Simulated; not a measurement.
CsPbCl3 under load (cubic perovskite strained to space group Cmmm, in a five-atom cell that leaves out the octahedral tilts of the room-temperature phase), PBEsol with spin-orbit coupling, rigid bands. Condition of this run: uniaxial stress along [110] of 2 GPa (compression positive) (the target of the relaxation). Band gap 0.51 eV, N_c = 1.38e18 cm⁻³ and N_v = 1.12e18 cm⁻³ at 300 K, conductivity masses along x (a = (5.54, -0.48, 0.00) Å; b = (-0.48, 5.54, 0.00) Å; c = (0.00, 0.00, 5.65) Å) of 0.154 mₑ (electrons) and 0.130 mₑ (holes). Take k_BT = 0.02585 eV.

Problem. Find the intrinsic carrier density and the intrinsic Fermi level.

Solution. n_i = √(N_c N_v) exp(−E_g/2k_BT) = 1.24e18 × exp(−9.86) = 6.5e13 cm⁻³. The level lies (k_BT/2) ln(N_v/N_c) = -3 meV from mid-gap (positive towards the conduction band). Each 0.1 eV added to the gap lowers n_i by a factor of 6.9.

Problem. What thermal injection velocity √(2k_BT/πm) limits a ballistic channel along the direction named?

Solution. 1.37e7 cm/s for electrons and 1.49e7 cm/s for holes, a ratio of √(m_h/m_e) = 0.919, for dilute carriers.

Problem. What built-in voltage has an abrupt junction with N_A = 1e16 and N_D = 1e17 cm⁻³, all dopants ionised?

Solution. V_bi = E_g/e − (k_BT/e) ln(N_c N_v/(N_A N_D)) = 0.51 − 0.02585 × 7.34 = 0.32 V, for the computed gap.

PBEsol with spin-orbit coupling puts the gap of this perovskite far below the measured one, so the real material has a far lower n_i and a higher V_bi. Masses take one relaxation time for all states.
